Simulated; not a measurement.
# Si with two functionals, uniaxial strain ε_yy = +4.12 %

Take Si (space group P6_3/mmc, No. 194; a = 3.851 Å, c = 6.365 Å; a cell from a computed database, its experimental status unchecked) as the base. Axes: x lies along a and z along c of the hexagonal cell.

(Cell as relaxed with PBE.)

Levels (PAW, earlier PAW set): PBE (420 eV, no SOC); r2SCAN (500 eV, spin-orbit coupling left out).

Each level relaxes its own structure.

| base | PBE | r2SCAN |
|---|---|---|
| volume per atom | 20.44 Å³ | 20.16 Å³ |
| lattice parameter a | 3.851 Å | 3.832 Å |
| band gap | 0.45 eV | 0.61 eV |

Now apply this change: the cell is stretched by 4.12 % along y with no lateral relaxation, atoms relaxed at fixed cell.

| quantity | PBE | r2SCAN |
|---|---|---|
| pressure (mean of the normal stresses, compression positive) | -3.25 GPa | ? |
| smallest direct gap | 0.45 eV | ? |
| hole mass | 0.11 mₑ along x, 0.64 mₑ along y, 0.56 mₑ along z (at Γ) | ? |

Problem. What does r2SCAN give?

Solution. 
- pressure (mean of the normal stresses, compression positive), r2SCAN: -3.54 GPa
- smallest direct gap, r2SCAN: 0.77 eV
- hole mass, r2SCAN: 0.12 mₑ along x, 0.60 mₑ along y, 0.52 mₑ along z (at Γ)

PBE's pressure lies 0.29 GPa above r2SCAN's; PBE's smallest direct gap lies 0.32 eV below r2SCAN's. Neither level is exact; r2SCAN is the comparison here, not a measurement.

Masses are band curvatures over ±0.01 Å⁻¹ around the edge. No phonon test of stability was made. This is not the structure that Si has at room temperature and ambient pressure.
